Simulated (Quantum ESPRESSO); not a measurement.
Variants of one calculation on Zn3P (Pm-3m, 4 atoms in the cell)

```
Zn3P
1.0
    4.04231     0.00000     0.00000
    0.00000     4.04231     0.00000
    0.00000     0.00000     4.04231
Zn P
3 1
Direct
  0.00000   0.50000   0.50000
  0.50000   0.00000   0.50000
  0.50000   0.50000   0.00000
  0.00000   0.00000   0.00000
```

Base run A: LDA (PZ), GBRV 1.5 ultrasoft (LDA) pseudopotentials (Quantum ESPRESSO), self-consistent single point.

Its settings: ecutwfc = 50 Ry; ecutrho = 250 Ry; occupations = smearing; smearing = fermi-dirac; degauss = 0.0073499 Ry; potentials = {Zn: zn_lda_v1.uspp.F.UPF, P: p_lda_v1.5.uspp.F.UPF}; K_POINTS = automatic 7 7 7 0 0 0; conv_thr = 1e-10 Ry.

The starting cell comes from a database of computed structures (which also holds hypothetical and non-ambient phases and stackings), without a prior relaxation at this level. Its lattice was rescaled by a random factor within 2.5 % of one. In the base run, with a pressure of about -11 GPa the cell is away from its equilibrium volume at this level.

ΔF is the free energy per atom less that of run A. A dash stands where there is no value to compare (another energy zero or no entropy term, no result, no spin, no clean gap, or a mesh too coarse for one). Total energies depend on the potentials, the functional and any Hubbard or dispersion term, so they are compared only between runs that share all of them.

```csv
run,change,ΔF (meV/atom),pressure (GPa),k-points
A,base,0.00,-11.18,20
B,smearing: fermi-dirac → gaussian; degauss: 0.0073499 Ry → 0.0147 Ry,2.6,-11.18,20
C,"ecutrho: 250 Ry → 400 Ry; pseudopotentials: {Zn: zn_lda_v1.uspp.F.UPF, P: p_lda_v1.5.uspp.F.UPF} → {Zn: Zn_pbe_v1.uspp.F.UPF, P: P.pbe-n-rrkjus_psl.1.0.0.UPF}; input_dft: default → blyp [BLYP]",–,1.54,20
D,ecutwfc: 50 Ry → 30 Ry; ecutrho: 250 Ry → 150 Ry,578.7,-59.55,20
E,degauss: 0.0073499 Ry → 0.000146997 Ry,8.0,-11.34,20
F,nbnd: default → 35,0.00,-11.16,20
G,K_POINTS: automatic 7 7 7 0 0 0 → automatic 4 4 4 0 0 0,-1.89,-11.09,10
H,nosym: default → true,0.00,-11.19,172
I,mixing_beta: default → 0.1,0.00,-11.18,20
J,mixing_beta: default → 0.2; mixing_mode: default → plain,0.00,-11.17,20
K,diago_david_ndim: default → 3,0.00,-11.19,20
```

Run D against A: The free energy goes up by 579 meV/atom and the pressure goes from -11.18 to -59.55 GPa.

Run C against A: The pressure goes from -11.18 to 1.54 GPa.
